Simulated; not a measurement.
The starting structures come from a database of crystals and need not be the phases stable at ambient conditions.

 Where the default PAW files enter, the runs use the earlier of the program's two default sets.

## Evanescent states of InF3 (R-3c, not sure to be the ambient phase, 8 atoms a cell, 14.4 Å³ an atom) along the normal of (001)

Calculation: r2SCAN (plane waves, PAW).

The gap is the functional's own, uncorrected, and κ follows it; spin-orbit coupling is left out.

Energies count from the valence-band top; κ is the least over a 12×12 mesh across the current.

| E (eV) | κ (1/Å) | where |
|---|---|---|
| 0.12 | 0.253 | off Γ |
| 0.36 | 0.351 | Γ |
| 0.60 | 0.386 | Γ |
| 0.84 | 0.410 | Γ |
| 1.08 | 0.428 | Γ |
| 1.32 | ___ | Γ |
| 1.56 | ___ | Γ |
| 1.80 | ___ | Γ |
| 2.04 | ___ | Γ |
| 2.28 | ___ | Γ |
| 2.52 | ___ | Γ |
| 2.76 | ___ | Γ |
| 3.00 | ___ | Γ |
| 3.24 | ___ | Γ |
| 3.48 | ___ | Γ |
| 3.72 | ___ | Γ |
| 3.96 | 0.339 | Γ |
| 4.20 | 0.307 | Γ |
| 4.44 | 0.267 | Γ |
| 4.68 | 0.216 | Γ |
| 4.92 | 0.141 | Γ |

What belongs in the gaps?


- 1.32, κ (1/Å): 0.439
- 1.56, κ (1/Å): 0.447
- 1.80, κ (1/Å): 0.450
- 2.04, κ (1/Å): 0.450
- 2.28, κ (1/Å): 0.447
- 2.52, κ (1/Å): 0.441
- 2.76, κ (1/Å): 0.432
- 3.00, κ (1/Å): 0.421
- 3.24, κ (1/Å): 0.406
- 3.48, κ (1/Å): 0.387
- 3.72, κ (1/Å): 0.365
